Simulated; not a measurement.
System: CsCl-type TiCo. Method: PBE (plane waves, PAW).

Run with plane-wave cutoff 520 eV, 16×16×16 k mesh, Fermi–Dirac smearing 0.1 eV, perturbation theory, no spin polarisation, scalar-relativistic PAW data made under PBE.

The cell has the measured lattice parameters. Conventional cell: a = 2.9950 Å, b = 2.9950 Å, c = 2.9950 Å, α = 90.00°, β = 90.00°, γ = 90.00°.

Harmonic phonon frequencies (cm⁻¹; i marks an imaginary mode):

```json
[
 {"q point": "Γ", "frequencies": "0 0 0 204 204 204"},
 {"q point": "X", "frequencies": "123 123 148 148 165 303"},
 {"q point": "M", "frequencies": "97 97 106 154 258 258"}
]
```

No imaginary mode appears at these points.

Note: the cell isn't this level's own, so it is under some stress, which shifts stiffness and frequencies.
